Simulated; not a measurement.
The structure below was relaxed with PBEsol-D3(BJ) (PAW, scalar-relativistic without spin-orbit coupling).

```xyz
8
Lattice="3.7095 0.0000 0.0000 -1.8547 3.2125 0.0000 0.0000 0.0000 15.3979" Properties=species:S:1:pos:R:3 pbc="T T T"
Se     1.8547     1.0708     5.3182
Ga     0.0000     2.1417     6.4930
Ga     0.0000     2.1417     8.9048
Se     1.8547     1.0708    10.0797
Se     0.0000     0.0000    13.0156
Ga     1.8547     1.0708    14.1921
Ga     1.8547     1.0708     1.2058
Se     0.0000     0.0000     2.3823
```

Q: Find the space group and the Wyckoff positions.

A: Space group P-6m2 (No. 187); a = b = 3.7095 Å, c = 15.3979 Å, α = β = 90.00°, γ = 120.00°

```json
[
 {"atom": "Se", "site": "2i", "symmetry": "3m.", "x": "0.6667", "y": "0.3333", "z": "0.3454"},
 {"atom": "Ga", "site": "2h", "symmetry": "3m.", "x": "0.3333", "y": "0.6667", "z": "0.4217"},
 {"atom": "Se", "site": "2g", "symmetry": "3m.", "x": "0.0000", "y": "0.0000", "z": "0.1547"},
 {"atom": "Ga", "site": "2i", "symmetry": "3m.", "x": "0.6667", "y": "0.3333", "z": "0.0783"}
]
```

Q: Describe the coordination.

A: The crystal has 8 atoms in its conventional cell. Lattice parameters: a = b = 3.7095 Å, c = 15.3979 Å, α = β = 90.00°, γ = 120.00°. Se1 has 3 Ga at 2.443 Å (trigonal pyramidal). Ga1 sees 3 Se at 2.443 Å and 1 Ga at 2.412 Å (distorted tetrahedral). Se2 is surrounded by 3 Ga at 2.444 Å (trigonal pyramidal). Ga2 is surrounded by 3 Se at 2.444 Å and 1 Ga at 2.412 Å (distorted tetrahedral). The covalent Ga–Ga bond joins the two halves of each Se–Ga–Ga–Se layer.

Relaxations can't break the symmetry they start with, and stability was not tested.
